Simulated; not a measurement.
```
CELL_PARAMETERS angstrom
      4.06212     0.00012     0.07399
      0.00034     4.06273    -0.02459
      0.19328    -1.86376    27.99034
ATOMIC_POSITIONS crystal
  As 0.01556 0.41644 0.06712
  As 0.97803 0.52848 0.27720
  As 0.49622 0.97832 0.17448
  As 0.93450 0.63407 0.48660
  As 0.46294 0.08031 0.38010
  Ga 0.00530 0.94656 0.12290
  Ga 0.52275 0.80609 0.04178
  Ga 0.97195 0.05425 0.32873
  Ga 0.48699 0.50438 0.22603
  Ga 0.21030 0.15273 0.52442
  Ga 0.44013 0.60644 0.43198
  K  0.63378 0.69505 0.59795
  Nb 0.12639 0.24203 0.66717
  O  0.09866 0.71348 0.67175
  O  0.59269 0.21729 0.67166
  O  0.10658 0.18375 0.59990
  K  0.59763 0.75601 0.74248
  Nb 0.09192 0.27456 0.81286
  O  0.07019 0.80526 0.81836
  O  0.56322 0.29855 0.81817
  O  0.08215 0.25900 0.74594
  K  0.56725 0.82298 0.88807
  Nb 0.06471 0.34535 0.95929
  O  0.03596 0.89044 0.96586
  O  0.53200 0.39687 0.96479
  O  0.05209 0.34070 0.89292
```

The first 11 atoms are the substrate (GaAs-zb), the rest the film (KNbO3-t).

Levels used, each named beside its values: PBE (plane waves to 420 eV, PAW); HSE06 (plane waves to 420 eV, PAW). Geometries and values that name no level are of the first. Spin–orbit coupling is left out; PBE gaps are too small against experiment. Its k-point mesh 6×6×1, Fermi–Dirac width 0.05 eV. HSE06 ran on meshes of its own (6×6×6); its edges and gaps are taken over the mesh and over extra points off it, mostly where PBE has its edges.

Q: Describe the bonding at the interfaces.

A: A periodic stack without vacuum, tetragonal KNbO3 (0 0 1) on zinc-blende GaAs (0 0 1) (film strained to the substrate, started from cuts of the bulks and a machine-learned relaxation; metallic at this level, with no gap by band count; slabs As5Ga6 and K3Nb3O9, which can lie off the formulas): substrate slab As5Ga6, film K3Nb3O9, surface cells [[1, 0], [1, 1]] and [[0, 1], [-1, 0]], film strained by +1.7 and +1.7 %, outermost planes Ga/Ga and KO/NbO as cut, which need not be the usual terminations and can put a slab off its formula.
| Item | Result |
|---|---|
| interface area | 16.5 Å² |
| period | 27.97 Å |
| heights between the nearest atoms of the two slabs at the two interfaces | 2.06 and 2.12 Å |
| Ga–K contacts across the interfaces within 1.22 times the sum of covalent radii | 4, mean 3.54 Å |
| Ga–O contacts across the interfaces within 1.22 times the sum of covalent radii | 1, at the KO face of the film, the shortest contact of all |
| As–Nb contacts across the interfaces within 1.22 times the sum of covalent radii | 1, mean 3.02 Å |
| As–K contacts across the interfaces within 1.22 times the sum of covalent radii | 1, mean 3.32 Å |
| Ga–Nb contacts across the interfaces within 1.22 times the sum of covalent radii | 1, mean 3.45 Å |
| PBE gap of the stack on the mesh, by band count | none or nearly none, so that the stack is metallic at this level |
| two interfaces | unlike, so that offsets are their mean |
| spin-polarised check at this geometry | falls back to no moment |
| slope of the mean potential energy in the substrate | +2.0 MV/cm × e |
| band offsets | not given, since the film is too thin to average or its bulk reference is missing |
